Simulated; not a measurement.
Zn(S,Se): Zn8S5Se3

A 16-atom cell of Zn(S,Se) started in the zinc blende structure, site fractions S 0.625, Se 0.375, short-range order -0.07 in the first shell of the mixed sites (0 is random, a negative value favours unlike neighbours), space group R3m at the end, an ordered arrangement that its symmetry holds.

The mixing enthalpy is taken against the end members in the zinc blende type, relaxed in the same cell and mesh.

These are PBE (plane waves to 420 eV, PAW) values and carry that method's errors. No spin–orbit coupling; PBE gaps are too small against experiment. Its k-point mesh 4×4×4, Fermi–Dirac width 0.01 eV.

* **volume per atom**: 21.40 Å³
* **S–Zn bonds**: 2.377 Å on average, from 2.343 to 2.404 (20)
* **Se–Zn bonds**: 2.451 Å on average, from 2.436 to 2.466 (12)
* **mixing enthalpy per site of the mixed sublattice**: 23 meV
* **departure of the mean lattice parameter from Vegard's line**: under 0.15 %, inside the noise of the relaxations
* **PBE gap over the mesh and listed points off it**: 1.50 eV
* **gap bowing from this cell (PBE)**: 0.8 eV

```xyz
16
Lattice="0.0000 5.5513 5.5513 5.5533 -0.0021 5.5533 5.5513 5.5513 0.0000" Properties=species:S:1:pos:R:3 pbc="T T T"
Zn     0.0044    -0.0044     0.0044
Zn     2.8125     2.7388     0.0431
Zn     2.7749     0.0798     2.7749
Zn     5.4714     2.7764     2.7749
Zn     0.0431     2.7388     2.8125
Zn     2.8125     5.5082     2.8125
Zn     2.7749     2.7764     5.4714
Zn     5.5102     5.5923     5.5102
S      1.3854     1.3879     1.3854
S      4.1634     4.1658     1.3854
S      4.1698     1.3815     4.1698
Se     6.9465     4.1561     4.1646
S      1.3854     4.1658     4.1634
S      4.1577     6.9448     4.1577
Se     4.1646     4.1561     6.9465
Se     6.9465     6.9380     6.9465
```
